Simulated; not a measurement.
Base system: ZrSe₂ in the CdI2 type structure (space group P-3m1, No. 164).

Space group P-3m1 (No. 164); a = 3.735 Å, b = 3.735 Å, c = 6.032 Å, α = 90.00°, β = 90.00°, γ = 120.00°

```tsv
atom	site	symmetry	x	y	z
Zr	1a	-3m.	0.0000	0.0000	0.0000
Se	2d	3m.	0.3333	0.6667	0.2651
```

All numbers come from PBE-D3(BJ)/PAW, no spin-orbit coupling.

One change was made to it. Results:

The band gap becomes zero (base: under 0.05 eV); the density increases by 3.23 g/cm³, from 5.68 g/cm³ to 8.91 g/cm³; the c/a ratio increases by 0.485 to 2.100.

Which of these changes matches the shifts?
A) Se → W
B) Se → Mo
C) Se → C

B, Se → Mo. For comparison, the band gap in the other runs: Se → C gives zero; Se → W gives zero.

With W present, leaving out spin-orbit coupling can shift gaps and masses markedly. A substituted structure can be a hypothetical phase: it was relaxed in the symmetry of its start and not tested for stability. No spin polarisation for ZrMo2, ZrC2 and ZrW2. The D3 term's C6 switches between coordination references near this geometry, which can add small steps to energies. Whether a small gap is open or closed can change with the level of theory.
